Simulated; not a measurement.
## TiO2 with two functionals, pressure 3 GPa

The reference is TiO2 in the rutile structure (space group P4_2/mnm, No. 136; a = 4.644 Å, c = 2.964 Å).

(Cell as relaxed with PBE.)

Levels (PAW, earlier PAW set): PBE (420 eV, no SOC); r2SCAN (500 eV, without spin-orbit coupling).

Each level relaxes its own structure.

| base | PBE | r2SCAN |
|---|---|---|
| volume per atom | 10.65 Å³ | 10.41 Å³ |
| lattice parameter a | 4.644 Å | 4.597 Å |
| band gap | 1.86 eV | 2.22 eV |

It is then changed as follows: a hydrostatic pressure of 3 GPa.

| quantity | PBE | r2SCAN |
|---|---|---|
| band gap | 1.87 eV | 2.24 eV |
| electron mass (principal values) | 0.57, 1.15, 1.15 mₑ (at Γ) | 0.58, 1.15, 1.15 mₑ (at Γ) |
| volume per atom | 10.50 Å³ | 10.28 Å³ |

PBE's band gap lies 0.37 eV below r2SCAN's; PBE's volume per atom lies 0.22 Å³ above r2SCAN's (2.2 %). Neither level is exact; r2SCAN is the comparison here, not a measurement.

Load acts through the strain it causes; cell and atoms are relaxed under it. Masses are band curvatures over ±0.01 Å⁻¹ around the edge. Whether these cells are dynamically stable was not tested. The final runs are not spin-polarised.
